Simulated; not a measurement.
# CH3 on the 1x1 (111) surface of fcc Cu, one in a 2x2 cell, started at the site 'top Cu'

Computed with PBE (plane waves to 420 eV, PAW).

Model: 20-atom slab, 6.2 Å thick at the start under the adsorbate (thin: gaps and levels are the slab's own), 6x6x1 mesh, Fermi-Dirac 0.1 eV, dipole correction, 8 atoms held, the rest relaxed; held to the start's symmetry, so lower structures may exist; spin-polarised, no spin-orbit, no U, no dispersion correction. The starting moment vanished. At the end it is bonded to Cu. In PBE this state lies 0.09 eV over the lowest of the starts that converged ('hollow Cu-Cu-Cu over Cu at depth 4.1 Å').

- adsorption energy against CH4(g) − ½ H2(g): 1.24 eV
- work function of the top face: 4.58 eV
- change of the work function: -0.19 eV
- change of the step from the bottom to the top vacuum level, against the clean slab: -0.25 eV
- energy released by relaxation: 0.11 eV
- height of the binding atom over the mean of the host atoms within 0.3 Å of the top one: 2.185 Å
- magnetic moment of the cell: 0.00 μB
- nearest host atoms of the binding atom: Cu at 2.00 Å, Cu at 3.41 Å, Cu at 3.41 Å
- largest move of a host atom: 0.23 Å
- cost: about 10 core-minutes (a rough figure)

A negative adsorption energy means that the adsorbate is more stable on the surface than in its reference.
